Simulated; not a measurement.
Convergence study of the plane-wave cutoff for Al₃Sc (P4mm, 4 atoms in the cell)

```
CELL_PARAMETERS angstrom
      4.08770     0.00000     0.00000
      0.00000     4.08770     0.00000
      0.00000     0.00000     4.08770
ATOMIC_POSITIONS crystal
  Sc 0.00000 0.00000 0.01223
  Al 0.00000 0.50000 0.50000
  Al 0.50000 0.00000 0.50000
  Al 0.50000 0.50000 0.00000
```

Method of the run: PBE (plane waves, PAW).

Base settings: basis.ecutwfc = 420 eV; kpoints.mp_grid.grid = 8 8 8; hamiltonian.xc = pbe; hamiltonian.pseudopotentials = {kind: paw} (the program's default PAW files); scf.occupations.method = fermi_dirac; scf.occupations.width = 0.1 eV.

The second cell is the first with its lattice scaled by 0.98.

The mesh stays at the base's, so the ladder's end is converged at best in this setting alone.

The first pressure column holds the program's estimate of the finite-basis (Pulay) stress, which hides part of the cutoff error; the other is without it.

Only quantities that move along the ladder and can be compared are tabulated.

The count of work is k-points × plane waves × bands × iterations; it is no time. 

The starting cell has typed, rounded lattice constants, without a prior relaxation at this level. Its lattice was rescaled by up to half a per cent. One atom was moved a little off its site on purpose.

| basis.ecutwfc | free energy less the last step's (meV/atom) | energy of the compressed cell less the first (meV/atom) | pressure (GPa) | pressure without the Pulay estimate (GPa) | largest difference of a force vector from the last step's (eV/Å) | count of work / last |
|---|---|---|---|---|---|---|
| 145 eV | 4539.83 | 13.53 | 6.09 | -120.64 | 0.160 | 0.10 |
| 170 eV | 2101.20 | 43.10 | 1.98 | -66.06 | 0.026 | 0.080 |
| 190 eV | 1147.84 | 36.04 | 1.44 | -39.16 | 0.099 | 0.10 |
| 210 eV | 625.81 | 35.78 | 3.49 | -22.44 | 0.083 | 0.093 |
| 230 eV | 321.00 | 46.89 | 3.96 | -12.01 | 0.002 | 0.10 |
| 250 eV | 160.46 | 35.51 | 2.99 | -6.02 | 0.028 | 0.13 |
| 295 eV | 33.45 | 28.79 | 1.53 | -0.54 | 0.006 | 0.15 |
| 335 eV | 10.13 | 26.60 | 1.28 | 0.68 | 0.000 | 0.19 |
| 380 eV | 2.68 | 26.85 | 1.31 | 1.11 | 0.000 | 0.24 |
| 420 eV | 0.68 | 26.90 | 1.32 | 1.26 | 0.000 | 0.27 |
| 460 eV | 0.26 | 26.87 | 1.31 | 1.30 | 0.000 | 0.31 |
| 505 eV | 0.19 | 26.87 | 1.31 | 1.31 | 0.000 | 0.36 |
| 565 eV | 0.15 | 26.86 | 1.31 | 1.31 | 0.000 | 0.43 |
| 630 eV | 0.12 | 26.86 | 1.31 | 1.31 | 0.000 | 0.50 |
| 735 eV | 0.08 | 26.85 | 1.31 | 1.31 | 0.000 | 0.62 |
| 840 eV | 0.03 | 26.85 | 1.31 | 1.31 | 0.000 | 0.77 |
| 1010 eV | 0.00 | 26.85 | 1.31 | 1.31 | 0.000 | 1.0 |

Coarsest basis.ecutwfc that holds the pressure within 1 GPa of the last step, with all finer ones: 295 eV, at 0.15 of the last step's count of work; the step before is off by 1.7 GPa.

Coarsest basis.ecutwfc that holds the pressure without the Pulay estimate within 0.5 GPa of the last step, with all finer ones: 380 eV, at 0.24 of the last step's count of work; the step before is off by 0.63 GPa.

Coarsest basis.ecutwfc that holds the forces within 0.02 eV/Å of the last step, with all finer ones: 295 eV, at 0.15 of the last step's count of work; the step before is off by 0.028 eV/Å.

The energy difference between the two cells stays within 1 meV/atom of the last step's from 335 eV on, the total only from 420 eV on: much of the error is common to both cells and cancels.

Two neighbours can agree and both be off: 190 eV and 210 eV differ by 0.27 meV/atom in the energy of the compressed cell less the first, yet lie about 8.9 meV/atom from the last step.

At the lowest cutoff the pressure without the Pulay estimate lies 122 GPa under the last step's, the usual sign of Pulay stress in an incomplete plane-wave basis.

Keys are those of the program.
